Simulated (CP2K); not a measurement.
Worked example: self-consistent single point of HfO2 (P4_2/nmc, 6 atoms in the cell) in CP2K.

Computed with PBE, GPW, DZVP-MOLOPT-SR-GTH basis, GTH-PBE potentials (GTH_POTENTIALS) run with CP2K 2026.2.

The change in words: lattice scaled by 0.98. Reference geometry:
```
HfO2
1.0
    3.53347     0.00000     0.00000
    0.00000     3.53347     0.00000
    0.00000     0.00000     5.13617
Hf O
2 4
Cartesian
  1.76673   1.76673   2.56809
  0.00000   0.00000   0.00000
  0.00000   1.76673   3.58099
  0.00000   1.76673   1.01290
  1.76673   0.00000   4.12327
  1.76673   0.00000   1.55518
```

Reference input (self-consistent single point, DFT PBE, GPW, DZVP-MOLOPT-SR-GTH basis, GTH-PBE potentials (GTH_POTENTIALS)): CUTOFF = 500 Ry; REL_CUTOFF = 60 Ry; SMEAR/METHOD = FERMI_DIRAC; ELECTRONIC_TEMPERATURE = 116.05 K; KPOINTS/SCHEME = MONKHORST-PACK 8 8 5; GAMMA_CENTERED = T; XC_FUNCTIONAL = PBE; Hf/BASIS_SET = DZVP-MOLOPT-SR-GTH-q12; Hf/POTENTIAL = GTH-PBE-q12; O/BASIS_SET = DZVP-MOLOPT-SR-GTH-q6; O/POTENTIAL = GTH-PBE-q6; METHOD = GPW. This run's input differs from it in these lines:

```diff
@@ -63,3 +63,3 @@
     &CELL
-      ABC 3.53347000 3.53347000 5.13617400
+      ABC 3.46280100 3.46280100 5.03345100
       ALPHA_BETA_GAMMA 90.00000000 90.00000000 90.00000000
```

Log, with long lists cut:

```
 SCF WAVEFUNCTION OPTIMIZATION

  Step     Update method      Time    Convergence         Total energy    Change
     1 NoMix/Diag. 0.40E+00      -     1.82990280      -163.7099054541 -1.64E+02
     2 Broy./Diag. 0.40E+00      -     0.37620638      -157.9527458591  5.76E+00
     3 Broy./Diag. 0.40E+00      -     0.01503355      -164.1129368937 -6.16E+00
     4 Broy./Diag. 0.40E+00      -     0.02543578      -163.1572591194  9.56E-01
     5 Broy./Diag. 0.40E+00      -     0.00473195      -163.0725959027  8.47E-02
     6 Broy./Diag. 0.40E+00      -     0.00187381      -163.0971724833 -2.46E-02
   [... 3 lines left out ...]
    10 Broy./Diag. 0.40E+00      -     0.00000790      -163.1128119116  2.23E-04
    11 Broy./Diag. 0.40E+00      -     0.00000185      -163.1128776167 -6.57E-05
    12 Broy./Diag. 0.40E+00      -     0.00000017      -163.1128718739  5.74E-06
    13 Broy./Diag. 0.40E+00      -     0.00000002      -163.1128736496 -1.78E-06
  *** SCF run converged in    13 steps ***

  Overlap energy of the core charge distribution:               0.00000010318735
  Self energy of the core charge distribution:               -311.18214979970423
  Core Hamiltonian energy:                                     79.53246507236157
  Hartree energy:                                              95.24957432383520
  Exchange-correlation energy:                                -26.71276334932728
  Electronic entropic energy:                                  -0.00000000000000
  Fermi energy:                                                 0.38580674215209

  Total energy:                                              -163.11287364964741
  Total energy (extrapolated to T->0):                       -163.11287364964741

                     Mulliken Population Analysis

   [... lines left out ...]

 STRESS| Analytical stress tensor [bar]
 STRESS|                        x                   y                   z
 STRESS|      x        2.80981071789E+05   9.34821252104E-07  -1.79965216078E-06
 STRESS|      y        9.34821252104E-07   2.80981074653E+05   2.70154099615E-06
 STRESS|      z       -1.79965216078E-06   2.70154099615E-06   2.47476171799E+05
 STRESS| 1/3 Trace                                             2.69812772747E+05
```

The run converged in 13 iterations. Against the reference run the free energy goes up by 66.6 meV/atom, the pressure goes from 7.91 to 26.98 GPa, the largest force goes from 0.008 to 0.381 eV/Å and the gap on the mesh goes from 4.855 to 5.035 eV.

The starting cell comes from a database of computed structures (which also holds hypothetical and non-ambient phases and stackings), without a prior relaxation at this level. Its lattice was rescaled by a random factor within 2.5 % of one. For this run, on top of that: lattice scaled by 0.98. Spin-orbit coupling is off. Values carry the incompleteness of an atom-centred basis. With a pressure of about 27 GPa the cell is away from its equilibrium volume at this level.

Cost on one core of a shared machine: roughly 70 s.
